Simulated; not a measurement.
SnSe (model structure, started from the GeS type, Pnma, No. 62, 8 atoms in the cell): smallest direct gap on the k points sampled by level of theory

No measured value is used here.

```
level (code)           value (eV)  cell (Å³/atom)
---------------------  ----------  --------------
LDA                 0.65           25.12
PBEsol              0.70           25.88
r²SCAN              1.42           28.28
r²SCAN+rVV10        1.20           27.18
```

At these levels the smallest gap is indirect and lower: LDA 0.39, PBEsol 0.46, r²SCAN 1.03, r²SCAN+rVV10 0.91 eV. Computed values are for a static lattice. Levels without +SOC have no spin–orbit coupling; where heavier elements are present it shifts gaps, mostly down, and can invert bands.  Each level is taken at its own relaxed cell. Cutoffs differ between the levels. The program's density-functional and Hartree–Fock values are scalar-relativistic unless marked +SOC, with PAW data made under PBE.

A model structure was made by putting elements into a prototype or built by hand; here it ended with the formula and space group of a phase in our tables.

The program is a first-principles code.
